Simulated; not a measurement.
A structure of (Hf,Sn)O2 alloy cell HfSnO4 (monoclinic (baddeleyite) start) off equilibrium:

```xyz
24
Lattice="10.4789 -0.0031 -0.9351 -0.0012 4.9097 -0.0035 0.4567 -0.0051 5.7443" Properties=species:S:1:pos:R:3 pbc="T T T"
Sn     1.6153     2.4473     3.7216
Hf     6.8437     2.4383     3.2972
Hf     4.0895     2.4339     1.4917
Sn     9.3050     2.4833     1.0894
Hf     4.2799     4.8702     4.3621
Sn     9.5580     4.9282     3.9593
Hf     1.4183     0.0022     0.8955
Sn     6.6302     0.0021     0.3779
O      0.8464     1.1020     5.0897
O      6.0414     1.0986     4.6195
O      4.8726     3.7860     0.1931
O     10.1142     3.8180    -0.2783
O      5.0976     3.5162     3.0731
O     10.3437     3.5897     2.5853
O      0.5925     1.3674     2.2019
O      5.8351     1.3268     1.7502
O      2.6136     3.7639     4.9543
O      7.8502     3.8128     4.4547
O      3.0914     1.0745     0.3459
O      8.3104     1.1539    -0.1440
O      3.3073     1.3182     3.2131
O      8.5474     1.3473     2.7381
O      2.4070     3.5719     2.0774
O      7.6018     3.5649     1.5998
```

Computed with PBE (plane waves to 420 eV, PAW). No spin–orbit coupling. Its k-point mesh 2×4×4, Fermi–Dirac width 0.01 eV.

### Question
What forces act on the atoms (eV/Å, in the order given), and what is the pressure?

### Answer
```json
[
 {"atom": "Sn1", "Fx": "-0.235", "Fy": "-0.032", "Fz": "0.119"},
 {"atom": "Hf2", "Fx": "0.324", "Fy": "-0.070", "Fz": "0.207"},
 {"atom": "Hf3", "Fx": "0.016", "Fy": "0.014", "Fz": "-0.078"},
 {"atom": "Sn4", "Fx": "0.079", "Fy": "-0.019", "Fz": "-0.109"},
 {"atom": "Hf5", "Fx": "-0.014", "Fy": "0.009", "Fz": "-0.054"},
 {"atom": "Sn6", "Fx": "-0.121", "Fy": "-0.048", "Fz": "-0.100"},
 {"atom": "Hf7", "Fx": "-0.314", "Fy": "-0.063", "Fz": "0.253"},
 {"atom": "Sn8", "Fx": "0.249", "Fy": "-0.023", "Fz": "0.094"},
 {"atom": "O9", "Fx": "0.040", "Fy": "0.110", "Fz": "-0.142"},
 {"atom": "O10", "Fx": "-0.109", "Fy": "-0.101", "Fz": "0.082"},
 {"atom": "O11", "Fx": "0.129", "Fy": "0.117", "Fz": "0.030"},
 {"atom": "O12", "Fx": "0.018", "Fy": "-0.080", "Fz": "0.048"},
 {"atom": "O13", "Fx": "-0.042", "Fy": "0.048", "Fz": "-0.093"},
 {"atom": "O14", "Fx": "0.098", "Fy": "0.059", "Fz": "0.031"},
 {"atom": "O15", "Fx": "-0.007", "Fy": "0.145", "Fz": "-0.009"},
 {"atom": "O16", "Fx": "-0.163", "Fy": "-0.180", "Fz": "-0.090"},
 {"atom": "O17", "Fx": "0.137", "Fy": "-0.164", "Fz": "-0.124"},
 {"atom": "O18", "Fx": "0.020", "Fy": "0.147", "Fz": "-0.028"},
 {"atom": "O19", "Fx": "0.032", "Fy": "0.025", "Fz": "-0.095"},
 {"atom": "O20", "Fx": "-0.080", "Fy": "0.043", "Fz": "0.054"},
 {"atom": "O21", "Fx": "-0.137", "Fy": "0.152", "Fz": "0.039"},
 {"atom": "O22", "Fx": "0.019", "Fy": "-0.072", "Fz": "0.055"},
 {"atom": "O23", "Fx": "0.107", "Fy": "-0.122", "Fz": "0.045"},
 {"atom": "O24", "Fx": "-0.047", "Fy": "0.104", "Fz": "-0.135"}
]
```

Pressure: 1.07 GPa.
